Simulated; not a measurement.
# ZnS: response to strain

Base system: ZnS in the zinc blende structure (space group F-43m, No. 216).

```yaml
crystal:
  lattice:
    - [0.00000, 2.72172, 2.72172]
    - [2.72172, 0.00000, 2.72172]
    - [2.72172, 2.72172, 0.00000]
  atoms:
    - { symbol: Zn, position: [0.00000, 0.00000, 0.00000] }
    - { symbol: S, position: [0.25000, 0.25000, 0.25000] }
```

Cartesian axes are those of the cell as printed.

Strains are applied to the cell and any free atomic positions relax; under biaxial strain the out-of-plane vector relaxes too.

Level of theory: plane-wave PAW DFT at the PBE level (unnamed code 420 eV), scalar-relativistic without spin-orbit coupling.

Candidates:
(a) biaxial strain −0.42 %, plane normal [111], relaxed out of plane
(b) biaxial strain +2.50 %, plane normal [111], relaxed out of plane
(c) biaxial strain +1.25 %, plane normal [111], relaxed out of plane
(d) biaxial strain +0.42 %, plane normal [111], relaxed out of plane
(e) biaxial strain +2.08 %, plane normal [111], relaxed out of plane

Base values:

The band gap comes out as 2.02 eV.

Question: Order them by band gap, highest first.

Answer: (a) biaxial strain −0.42 %, plane normal [111], relaxed out of plane (2.03 eV), (d) biaxial strain +0.42 %, plane normal [111], relaxed out of plane (1.97 eV), (c) biaxial strain +1.25 %, plane normal [111], relaxed out of plane (1.87 eV), (e) biaxial strain +2.08 %, plane normal [111], relaxed out of plane (1.78 eV), (b) biaxial strain +2.50 %, plane normal [111], relaxed out of plane (1.74 eV)

Semilocal Kohn–Sham gaps tend to fall short of experiment. Whether these cells are dynamically stable was not tested.
